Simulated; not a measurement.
A stack in vacuum: Hf-slab (1×1) on WS2 (1×1), started at parallel, shifted by (1/3,2/3) (WS2 trigonal-prismatic (1H); facing Hf atop S, held by symmetry; layers strained to one cell); the local minimum reached from a spacing of 2.9 Å, and another start can end elsewhere.

Calculation: PBE+D3(BJ) (plane waves to 420 eV, PAW). Spin–orbit coupling is left out; with elements this heavy it can move edges by tenths of an eV. Its k-point mesh 15×15×1, Fermi–Dirac width 0.05 eV. A dipole correction is on.

Predict its spacing, binding and band alignment.

The gap between facing atomic planes is 2.64 Å and the step of the vacuum level across the stack (top less bottom) is -0.16 eV. The in-plane strain of Hf-slab against the same thin slab relaxed alone comes out as +0.3 % and the interaction energy of the frozen layers is -107.0 meV/Å². The interaction energy without the D3 term at this geometry is -53.0 meV/Å² and the work functions of the lower and upper faces is 4.52 and 4.37 eV. The estimate of the barrier from a rigid shift of the sheet's edges is withheld, since binding this strong or this close can mix the sheet's bands with the metal's and the work function of the free Hf-slab face is 4.42 eV. The electron barrier by the Schottky–Mott rule, from the layers frozen as in the stack is 0.70 eV.
